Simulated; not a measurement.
GaN-ML on WSe2 (WSe2 trigonal-prismatic (1H); facing atoms over hollows or bridges; GaN-ML a predicted or substrate-bound sheet, here free; layers strained to one cell), space group P3m1.

The geometry comes from a PBE+D3(BJ) relaxation.

```yaml
crystal:
  lattice:
    - [3.28548, 0.00000, 0.00000]
    - [-1.64274, 2.84531, 0.00000]
    - [0.00000, 0.00000, 24.71000]
  atoms:
    - { symbol: Se, position: [0.66667, 0.33333, 0.36689] }
    - { symbol: W, position: [0.33333, 0.66667, 0.43509] }
    - { symbol: Se, position: [0.66667, 0.33333, 0.50316] }
    - { symbol: Ga, position: [0.33333, 0.66667, 0.63123] }
    - { symbol: N, position: [0.00000, 0.00000, 0.63183] }
```

These are PBE+D3(BJ) with spin-orbit coupling (plane waves to 420 eV, PAW) values and carry that method's errors.  Its k-point mesh 12×12×1, Fermi–Dirac width 0.01 eV. A dipole correction is on.

Q: List the levels next to the gap at Γ of this cell's own (folded) zone, from the top of the valence band (the table ends after a fixed count of bands, which can cut a degenerate set).

A: 
```csv
band,E − E_v (eV)
v8,-1.270
v7,-1.270
v6,-1.156
v5,-1.156
v4,-1.141
v3,-1.141
v2,-0.566
v1,-0.566
c1,1.451
c2,1.451
c3,2.535
c4,2.535
c5,2.779
c6,2.779
c7,2.833
c8,2.833
```
